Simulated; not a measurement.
Starting structure for H on the (100) surface of silicon (p(2x2) alternately buckled dimers; a constructed slab, bottom: dihydride, held), one in a cell of 60 Å², started at the site 'bridge Si-Si (span 2.2 Å)'.

```
CELL_PARAMETERS angstrom
      7.73575     0.00000     0.00000
      0.00000     7.73575     0.00000
      0.00000     0.00000    30.00000
ATOMIC_POSITIONS crystal
  Si 0.25000 0.00000 0.35325
  Si 0.75000 0.00000 0.35325
  Si 0.25000 0.50000 0.35325
  Si 0.75000 0.50000 0.35325
  Si 0.25000 0.25000 0.39883
  Si 0.75000 0.25000 0.39883
  Si 0.25000 0.75000 0.39883
  Si 0.75000 0.75000 0.39883
  Si 0.99745 0.25008 0.44428
  Si 0.50255 0.24992 0.44428
  Si 0.99745 0.74992 0.44428
  Si 0.50255 0.75008 0.44428
  Si 0.99072 0.00000 0.48972
  Si 0.50249 0.00000 0.48983
  Si 0.99751 0.50000 0.48983
  Si 0.50928 0.50000 0.48972
  Si 0.24575 0.00000 0.53172
  Si 0.74572 0.00000 0.53876
  Si 0.25425 0.50000 0.53172
  Si 0.75428 0.50000 0.53876
  Si 0.25000 0.25000 0.57617
  Si 0.75000 0.25000 0.58573
  Si 0.25000 0.75000 0.57617
  Si 0.75000 0.75000 0.58573
  Si 0.01388 0.23498 0.62742
  Si 0.48612 0.26502 0.62742
  Si 0.01388 0.76502 0.62742
  Si 0.48612 0.73498 0.62742
  Si 0.08215 0.00000 0.67655
  Si 0.36983 0.00000 0.65093
  Si 0.13017 0.50000 0.65093
  Si 0.41785 0.50000 0.67655
  H  0.39698 0.00000 0.32167
  H  0.10302 0.00000 0.32167
  H  0.89698 0.00000 0.32167
  H  0.60302 0.00000 0.32167
  H  0.39698 0.50000 0.32167
  H  0.10302 0.50000 0.32167
  H  0.89698 0.50000 0.32167
  H  0.60302 0.50000 0.32167
  H  0.22599 0.00000 0.70789
```

Computed with PBE (plane waves to 420 eV, PAW).

Slab: 41 atoms, 10.6 Å thick at the start with caps and adatoms under the adsorbate (thin: gaps and levels are the slab's own); k 3x3x1, smearing 0.01 eV, dipole-corrected; 20 atoms held, the rest relaxed; held to the start's symmetry, so lower structures may exist; spin-polarised, no spin-orbit, no U, no dispersion correction. Held atoms (counted from 1): 1, 2, 3, 4, 5, 6, 7, 8, 9, 10, 11, 12, 33, 34, 35, 36, 37, 38, 39, 40.

Problem. Which atoms move most when this structure relaxes, how far, and what energy is gained?

Solution. the energy falls by 1.36 eV. The run ends with a moment of 0.3 μB a cell, a value that depends on the mesh. At the end it is bonded to Si. In PBE it is, or lies within 0.03 eV of, the lowest of the starts that converged. Moves over a fifth of the largest (Å, atoms counted from 1):

```
atom     Δx    Δy     Δz
----  -----  ----  -----
H41   -1.45  0.00   0.19
Si30   0.28  0.00   0.25
Si29   0.15  0.00  -0.29
```

Path of the relaxation:

```json
[
 {"step": "1", "E − E_final (eV)": "1.363", "largest force component (eV/Å)": "1.671"},
 {"step": "3", "E − E_final (eV)": "0.715", "largest force component (eV/Å)": "1.134"},
 {"step": "4", "E − E_final (eV)": "0.478", "largest force component (eV/Å)": "1.041"},
 {"step": "6", "E − E_final (eV)": "0.165", "largest force component (eV/Å)": "0.587"},
 {"step": "7", "E − E_final (eV)": "0.101", "largest force component (eV/Å)": "0.381"},
 {"step": "9", "E − E_final (eV)": "0.038", "largest force component (eV/Å)": "0.161"},
 {"step": "10", "E − E_final (eV)": "0.028", "largest force component (eV/Å)": "0.350"},
 {"step": "13", "E − E_final (eV)": "0.000", "largest force component (eV/Å)": "0.021"}
]
```
